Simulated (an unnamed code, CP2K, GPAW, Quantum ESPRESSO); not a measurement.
**Al2ZnTe4 (P1, 7 atoms in the cell) computed with different codes at matched settings**

Self-consistent single point, at a second geometry (atoms moved at random). First geometry:

```
Al2ZnTe4
1.0
   -3.06037     3.06037     6.03956
    3.06037    -3.06037     6.03956
    3.06037     3.06037    -6.03956
Al Zn Te
2 1 4
Direct
  0.25000   0.75000   0.50000
  0.50000   0.50000   0.00000
  0.00000   0.00000   0.00000
  0.62731   0.13188   0.02299
  0.86812   0.89111   0.49543
  0.10889   0.60432   0.97701
  0.39568   0.37269   0.50457
```

Second geometry:
```
Al2ZnTe4
1.0
   -3.06037     3.06037     6.03956
    3.06037    -3.06037     6.03956
    3.06037     3.06037    -6.03956
Al Zn Te
2 1 4
Direct
  0.25840   0.74708   0.50209
  0.50130   0.50077   0.00479
  0.99709   0.00390   0.99821
  0.61953   0.12048   0.00892
  0.87086   0.88860   0.49054
  0.10970   0.60761   0.98421
  0.39313   0.38156   0.51124
```

Shared settings, as the unnamed code writes them: kpoints.mp_grid.grid = 3 3 3; scf.occupations.method = fixed. Potentials and cutoffs stand in the table.

```tsv
code	model	ΔF from the first geometry (meV/atom)	pressure (GPa)	largest force (eV/Å)	gap on the mesh (eV)	cutoff
GPAW	PBEsol, GPAW PAW datasets PBEsol (made by gpaw-setup)	6.2	-2.10	0.579	1.482	850 eV
CP2K	PBEsol, GPW, DZVP-MOLOPT-SR-GTH basis, GTH-PBE potentials (GTH_POTENTIALS)	9.2	-1.01	0.681	1.493	grid 600 Ry
Quantum ESPRESSO	PBEsol, GBRV 1.5 ultrasoft (PBESOL) pseudopotentials	6.3	-2.05	0.579	1.470	50 Ry
unnamed code	PBEsol, PAW files made with PBE	6.0	-2.07	0.568	1.491	default
```

Size of the force on each atom (eV/Å): Sizes of forces hide their directions.

| code | Al1 | Al2 | Zn3 | Te4 | Te5 | Te6 | Te7 |
|---|---|---|---|---|---|---|---|
| GPAW | 0.514 | 0.074 | 0.104 | 0.579 | 0.252 | 0.290 | 0.454 |
| CP2K | 0.544 | 0.079 | 0.112 | 0.681 | 0.204 | 0.329 | 0.561 |
| Quantum ESPRESSO | 0.517 | 0.077 | 0.107 | 0.579 | 0.209 | 0.274 | 0.445 |
| unnamed code | 0.508 | 0.074 | 0.104 | 0.568 | 0.237 | 0.281 | 0.438 |

Gaps are read on the mesh.

On the unnamed code's run: spin-orbit coupling is off.

The spread over the programs that give each value: ΔF from the first geometry within 3.2 meV/atom; pressure within 1.09 GPa; largest force within 0.113 eV/Å; gap on the mesh within 0.023 eV.

CP2K uses small atom-centred bases, whose incompleteness enters pressures, forces and empty levels differently from a plane-wave cutoff. The unnamed code's pressure is given at a fixed set of plane waves, as the other plane-wave codes print theirs; with its correction for the finite basis it is -2.04 GPa. In the pressure, CP2K (by 1.07) lies more than 1 GPa from the median of the plane-wave programs. In the force vectors, CP2K (by 0.185) lies more than 0.08 eV/Å from the median of the plane-wave programs.

The starting cell comes from a database of computed structures (which also holds hypothetical and non-ambient phases and stackings), without a prior relaxation at this level. Its lattice was rescaled by a random factor within 2.5 % of one. For this run, on top of that: atoms moved at random.

Keys are those of the unnamed code.
